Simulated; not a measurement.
# A computed series for Zn: pressure series

The parent structure is Zn in the hcp (Mg type) structure (space group P6_3/mmc, No. 194; a = 2.6358 Å, c = 4.6573 Å).

Cell and atoms are relaxed at each pressure.

All numbers come from Kohn–Sham DFT with the PBEsol functional, run with PAW and 420 eV plane waves, no SOC.

| change | volume per atom | c/a ratio |
|---|---|---|
| base | 14.01 Å³ | 1.767 |
| pressure −2 GPa | 14.37 Å³ | 1.790 |
| pressure −1 GPa | 14.18 Å³ | 1.775 |
| pressure 0.3 GPa | 13.96 Å³ | 1.765 |
| pressure 0.7 GPa | 13.90 Å³ | 1.763 |
| pressure 1.5 GPa | 13.79 Å³ | 1.758 |
| pressure 3 GPa | 13.58 Å³ | 1.750 |
| pressure 5 GPa | 13.34 Å³ | 1.741 |
| pressure 7.5 GPa | ___ | 1.733 |
| pressure 10 GPa | ___ | 1.726 |

Task: Complete the table.

Result: 
- pressure 7.5 GPa, volume per atom: 13.07 Å³
- pressure 10 GPa, volume per atom: 12.83 Å³

Load acts through the strain it causes; cell and atoms are relaxed under it. No phonon test of stability was made. Competing high-pressure phases were not computed.
